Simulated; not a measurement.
We look at the formation energy of CaC8Cl (P-6m2) from the elements. Reaction: Ca (fcc) + 8 C (graphite) + 1/2 Cl2 (gas) → CaC8Cl (P-6m2). A negative value means that the right-hand side lies lower. The value is per atom of the solid.

CaC8Cl (P-6m2), 10 atoms in the cell; this is a structure built by hand that this text hasn't matched to a measured one, k-point mesh 12×12×6 on the run's own vectors.
```xyz
10
Lattice="4.9494 0.0000 0.0000 -2.4747 4.2863 0.0000 0.0000 0.0000 5.8636" Properties=species:S:1:pos:R:3 pbc="T T T"
C      2.4747     2.8506     0.0000
C      3.7161     2.1455     0.0000
C      3.7060     0.7179     0.0000
C      0.0000     0.0000     0.0000
C      0.0000     2.8576     0.0000
C      1.2334     2.1455     0.0000
C      1.2434     0.7179     0.0000
C      2.4747    -0.0046     0.0000
Ca     0.0000     0.0000     2.9318
Cl     0.0000     2.8576     2.9318
```

Ca (fcc, Fm-3m), 1 atom in the cell, k-point mesh 18×18×18 on the run's own vectors. Conventional cell: a = b = c = 5.4370 Å, α = β = γ = 90.00°.

C (graphite, P6₃/mmc), 4 atoms in the cell, k-point mesh 18×18×6 on the run's own vectors. Conventional cell: a = b = 2.4650 Å, c = 6.7419 Å, α = β = 90.00°, γ = 120.00°.

An isolated Cl2 molecule (singlet) in a box of 11 × 11 × 14 Å.

Plane-wave PAW calculations with the program, its default PAW set, cutoff 420 eV, 500 eV for r2SCAN. The structures are at rest with PBE+D3(BJ); other levels are single points on them. Neutral cells; Fermi-Dirac smearing of at most 0.10 eV in the solids, energies taken to zero width. The lattices are those relaxed with PBE+D3(BJ), so at other levels the solids can be strained, which adds to the spread. A dispersion term (D3(BJ), or D4 for r2SCAN) was computed beside these levels and is taken off wherever the name lacks it. No zero-point or thermal terms. The structures are the rest points that the relaxations reached, not proven lowest.

Problem. Estimate the value that PBE+D3(BJ) returns for this input.

Solution. -0.31 eV/atom, for Ca (fcc) + 8 C (graphite) + 1/2 Cl2 (gas) → CaC8Cl (P-6m2).

Problem. What do the other levels give, and how wide is the spread?

Solution. 
```json
[
 {"Level": "PBE", "value (eV/atom)": "-0.30", "less PBE+D3(BJ)": "0.01"},
 {"Level": "r2SCAN", "value (eV/atom)": "-0.35", "less PBE+D3(BJ)": "-0.04"}
]
```

The levels span 0.05 eV/atom, from r2SCAN (-0.35) to PBE (-0.30).
